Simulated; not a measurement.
# BAs: response to strain

The parent structure is BAs in the zinc blende structure (space group F-43m, No. 216).

```yaml
crystal:
  lattice:
    - [0.00000, 2.40468, 2.40468]
    - [2.40468, 0.00000, 2.40468]
    - [2.40468, 2.40468, 0.00000]
  atoms:
    - { symbol: As, position: [0.75000, 0.75000, 0.75000] }
    - { symbol: B, position: [0.00000, 0.00000, 0.00000] }
```

Cartesian axes are those of the cell as printed.

Strains are applied to the cell and any free atomic positions relax; under biaxial strain the out-of-plane vector relaxes too; under stress the whole cell relaxes.

Levels (PAW, earlier PAW set): PBE (420 eV, no spin-orbit coupling); r2SCAN (500 eV, no spin-orbit coupling).

The base cell above is that of PBE; each level relaxes its own structures.

```csv
case,"band gap, PBE","band gap, r2SCAN"
"biaxial strain −2.40 %, plane normal [001], relaxed out of plane",0.90 eV,1.05 eV
"biaxial strain −2.16 %, plane normal [001], relaxed out of plane",0.93 eV,1.08 eV
"biaxial strain +2.27 %, plane normal [110], relaxed out of plane",1.06 eV,1.22 eV
"biaxial strain +2.68 %, plane normal [111], relaxed out of plane",1.10 eV,1.27 eV
isotropic strain −0.71 %,1.19 eV,1.36 eV
uniaxial strain ε_xx = +1.28 %,1.13 eV,1.29 eV
uniaxial strain ε_xx = +2.63 %,1.04 eV,1.20 eV
"strain tensor (xx, yy, zz, yz, xz, xy) = (+1.33, +0.18, +0.74, −0.59, +0.00, +0.59) %",1.08 eV,1.24 eV
tensor shear ε_yz = +0.55 %,1.16 eV,1.32 eV
"uniaxial stress, 2 GPa tension along z",1.14 eV,1.31 eV
"uniaxial stress, 8 GPa compression along x",0.58 eV,0.76 eV
tensor shear ε_xy = −0.66 %,1.14 eV,1.31 eV
```

PBE lies below r2SCAN in every row, by 0.15 eV to 0.19 eV. Near ties aside, they put the cases in the same order.

A biaxial case was relaxed in a doubled cell and then solved in the primitive one. Beyond what the load breaks, stability against distortions was not tested.
